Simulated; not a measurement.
**InGaP2 (R3m, No. 160, 4 atoms in the cell; start mp-1223642)**

Method: PBE0 form with 10 % exact exchange (plane waves, PAW).

Run with plane-wave cutoff 460 eV, 8×8×8 k mesh, Fermi–Dirac smearing 0.01 eV, scalar-relativistic PAW data made under PBE.

Cell (relaxed with PBEsol):

```
CELL_PARAMETERS angstrom
      1.99944     1.15438     6.56147
     -1.99944     1.15438     6.56147
      0.00000    -2.30876     6.56147
ATOMIC_POSITIONS crystal
  In 0.49929 0.49929 0.49929
  Ga 0.99994 0.99994 0.99994
  P  0.88064 0.88064 0.88064
  P  0.37014 0.37014 0.37014
```

For InGaP2 (R3m, No. 160, 4 atoms in the cell; start mp-1223642), the band gap is 1.27 eV (on the SCF k mesh).

Note: cell and atoms aren't relaxed at this level (pressure 2.0 GPa).

Spin–orbit coupling is not included.

The computed numbers hold no vibrational or temperature effects.

The result took roughly 17 core-minutes.

A start named mp-… is a Materials Project structure, which need not be a measured phase.
